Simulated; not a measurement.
## (Zr,Ce)O2: CeZrO₄

A 24-atom cell of (Zr,Ce)O2 started in the tetragonal zirconia type structure, site fractions Zr 0.500, Ce 0.500, short-range order +0.33 among the nearest mixed sites of the first mixed sublattice (0 is random, a negative value favours unlike neighbours), space group Pca2_1 at the end, an ordered arrangement, relaxed from a start without symmetry (P1).

Computed with PBE (plane waves to 420 eV, PAW). Scalar-relativistic, without spin–orbit coupling; the runs are not spin-polarised; PBE gaps are too small against experiment; cerium has no Hubbard term. Its k-point mesh 5×5×2, Fermi–Dirac width 0.01 eV.

volume per atom: 13.15 Å³
Ce–O bonds (within 1.22 times the sum of covalent radii): 2.377 Å on average, from 2.292 to 2.535 (32)
O–Zr bonds (within 1.22 times the sum of covalent radii): 2.130 Å on average, from 2.031 to 2.257 (24)
check of the structure type: not passed: over a tenth of the atoms count other neighbours than the ideal type within 1.2 times their shortest bond (scaled by covalent radii), so no mixing enthalpy is given
PBE gap over the mesh and listed points off it: 1.87 eV

```xyz
24
Lattice="3.8037 3.8037 0.0000 -3.9286 3.9284 0.0001 0.0005 -0.0004 10.5580" Properties=species:S:1:pos:R:3 pbc="T T T"
Zr     1.5974     1.9726     2.6910
Ce     1.9631     2.0139     7.8800
Zr    -1.8648     1.6310     2.6908
Ce    -1.8231     1.9964     7.8800
Ce     0.1408     0.0324     0.0432
Zr     0.0996    -0.3331     5.2322
Ce    -0.0015     3.9784     0.0432
Zr    -0.3669     3.9367     5.2323
O     -1.9489     4.4496     1.3222
O     -2.2162     4.0761     6.4842
O      2.0783     3.5853     1.4391
O      2.4518     3.8527     6.6010
O     -1.9391     3.1344     4.0879
O     -1.8421     3.8878     9.2195
O      1.1364     3.8626     3.8351
O      1.8904     3.9590     9.2617
O     -0.2519     2.1118     1.4391
O      0.0155     2.4854     6.6012
O      0.4876     5.8169     1.3219
O      0.1140     5.5496     6.4840
O      0.0252     1.1704     3.8352
O      0.1222     1.9235     9.2617
O     -0.8277     5.8269     4.0881
O     -0.0739     5.9232     9.2194
```
